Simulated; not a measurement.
The parent structure is TiC in the rock salt structure (space group Fm-3m, No. 225; a = 4.293 Å; relaxed with 0.1 eV smearing).

The values are results of PBEsol (plane waves to 420 eV, PAW, scalar-relativistic without spin-orbit coupling), not measurements.

For the base:

Pressure: 0.0 GPa
Band gap: zero

One thing is altered: every lattice vector is shortened by 5.76 %, atoms relaxed at fixed cell.

### Question
Predict the new energy relative to the base, pressure and band gap.

### Answer
The energy rises by 0.294 eV/atom; the pressure goes from zero to 67.6 GPa; the band gap stays zero.

Relaxations keep the symmetry of their start, so a distortion to a lower symmetry or another phase is not found. The cell may lie outside the range where this phase exists. No spin polarisation for TiC.

The program is a first-principles code.
